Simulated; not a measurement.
## A computed series for SrVO3: response to strain

The reference is SrVO₃ in the cubic perovskite structure (space group Pm-3m, No. 221; a = 3.858 Å). Axes: x, y, z lie along the cube axes.

Strains are applied to the cell and any free atomic positions relax; under biaxial strain the out-of-plane vector relaxes too.

Method: plane-wave PAW DFT at the PBE level (unnamed code 420 eV), no spin-orbit coupling, earlier PAW set.

Notes on the quantities. energy relative to the base: free energy F; pressure: mean of the normal stresses, compression positive.

| change | energy relative to the base | pressure | space group |
|---|---|---|---|
| base | 0 meV/atom | 0.0 GPa | Pm-3m (No. 221) |
| biaxial strain −2.53 %, plane normal [001], relaxed out of plane | +18 meV/atom | 6.8 GPa | P4/mmm (No. 123) |
| uniaxial strain ε_yy = −4.40 % | +26 meV/atom | 9.7 GPa | P4/mmm (No. 123) |
| uniaxial strain ε_zz = −5.39 % | +41 meV/atom | 12.4 GPa | P4/mmm (No. 123) |
| uniaxial strain ε_zz = +5.14 % | +25 meV/atom | -7.5 GPa | P4/mmm (No. 123) |
| tensor shear ε_yz = −0.62 % | +0.6 meV/atom | 0.0 GPa | Cmmm (No. 65) |
| tensor shear ε_yz = +3.74 % | +23 meV/atom | 0.5 GPa | Cmmm (No. 65) |
| tensor shear ε_xy = −1.73 % | +5.0 meV/atom | 0.1 GPa | Cmmm (No. 65) |

Without a gap, meshes like the base's 12×12×12 leave anisotropic stresses uncertain by several tenths of a GPa, and small strain energies with them. No phonon test of stability was made. Seeded moments were not kept for the base. No Hubbard U is applied, and correlation can decide whether such a compound is a metal. All final runs are without spin polarisation. An odd electron count without spin: SrVO3.
